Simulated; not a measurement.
## ZrH2 (I4/mmm, No. 139): properties by level of theory

```tsv
level (code)	equilibrium lattice constant a (Å)	lattice parameter c (Å)
LDA	[?]	[?]
PBE	3.535	4.417
PBE-D3(BJ)	3.505	4.339
```

Complete the blanks.


- LDA, equilibrium lattice constant a (Å): 3.496
- LDA, lattice parameter c (Å): 4.307

Caveats: the relaxation could not lower the start's symmetry, so the cell can be a saddle point above a distorted one (LDA, PBE, PBE-D3(BJ)). The program's density-functional and Hartree–Fock values are scalar-relativistic unless marked +SOC, with PAW data made under PBE.
